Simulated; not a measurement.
## TiB2, response to strain

Take TiB$_{2}$ (space group P6/mmm, No. 191) as the base.

```xyz
3
Lattice="3.0174 0.0000 0.0000 -1.5087 2.6131 0.0000 0.0000 0.0000 3.1851" Properties=species:S:1:pos:R:3 pbc="T T T"
Ti     0.0000     0.0000     0.0000
B      0.0000     1.7421     1.5925
B      1.5087     0.8710     1.5925
```

Cartesian axes are those of the cell as printed.

Strains are applied to the cell and any free atomic positions relax; under biaxial strain the out-of-plane vector relaxes too; under stress the whole cell relaxes.

Method: DFT with PBEsol, PAW potentials and a 420 eV plane-wave cutoff, no spin-orbit coupling.

Notes on the quantities. pressure: mean of the normal stresses, compression positive.

```csv
change,shortest interatomic distance,pressure,space group
base,1.742 Å,0.0 GPa,P6/mmm (No. 191)
"biaxial strain −4.37 %, plane normal [001], relaxed out of plane",1.666 Å,24.0 GPa,P6/mmm (No. 191)
"biaxial strain −0.51 %, plane normal [001], relaxed out of plane",1.733 Å,2.4 GPa,P6/mmm (No. 191)
"biaxial strain +0.22 %, plane normal [001], relaxed out of plane",___,-1.0 GPa,P6/mmm (No. 191)
"biaxial strain +2.84 %, plane normal [001], relaxed out of plane",___,-11.8 GPa,P6/mmm (No. 191)
"biaxial strain +4.37 %, plane normal [001], relaxed out of plane",1.818 Å,-17.3 GPa,P6/mmm (No. 191)
isotropic strain +4.99 %,1.829 Å,-29.5 GPa,P6/mmm (No. 191)
tensor shear ε_xy = +1.58 %,___,0.2 GPa,P2/m (No. 10)
"uniaxial stress, 2 GPa compression along z",1.743 Å,–,P6/mmm (No. 191)
"uniaxial stress, 0.5 GPa tension along x",1.742 Å,–,Cmmm (No. 65)
```

What belongs in the blanks?


- biaxial strain +0.22 %, plane normal [001], relaxed out of plane, shortest interatomic distance: 1.746 Å
- biaxial strain +2.84 %, plane normal [001], relaxed out of plane, shortest interatomic distance: 1.792 Å
- tensor shear ε_xy = +1.58 %, shortest interatomic distance: 1.725 Å

The mesh was chosen for an insulator and is coarse for the gapless case. Without a gap, meshes like the base's 13×13×10 leave anisotropic stresses uncertain by several tenths of a GPa, and small strain energies with them. Stability under load was not tested beyond the relaxation. All final runs are without spin polarisation.
